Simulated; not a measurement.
The starting structures come from a database of crystals and need not be the phases stable at ambient conditions.

By PBEsol, the system below comes out a metal.

Number of open channels of spin up (imposed ferromagnetic order) at the Fermi level over the two-dimensional zone of Fe4N (Pm-3m, not sure to be the ambient phase, 5 atoms a cell, 9.9 Å³ an atom, 3 GPa at this level), current along the normal of (110), in fractions of the in-plane reciprocal vectors; no spin-orbit coupling. The cell is smaller than the measured one, and the run ends in a low-moment state: 7.5 μB a cell, with 1.4 μB on each face-centre Fe and 3.0 μB on the corner Fe.

Calculation: PBEsol (plane waves, PAW).

```
|33330000363666663630000333|
|53330000336665666330000333|
|55330000333655563330000335|
|55500000363533353630000055|
|55511000333333333330001155|
|55111111335555555331111115|
|95333355555555555555533335|
|66635555555555555555555366|
|66655555555555555555555566|
|66635555555555555555555366|
|95333355555555555555533335|
|55111111335555555331111115|
|55511000333333333330001155|
|55500000363533353630000055|
|55330000333655563330000335|
|53330000336665666330000333|
|33330000363666663630000333|
|33330000063666663600000333|
```
Scale: ten equal steps from 0 (start of '0') to 6 (end of '9'), in the order '0123456789'; x runs from -0.500 to 0.462, y from -0.500 (bottom) to 0.444 (top).

Q: The cell's area is 19.09 Å². Estimate the mean number of channels and the conductance per area of one spin.

A: Mean 2.13 channels, 19 % of the zone closed; G/A = 3.874 × 10⁻⁵ S × 2.13 / 19.09 Å² = 0.43 × 10¹⁵ S/m².
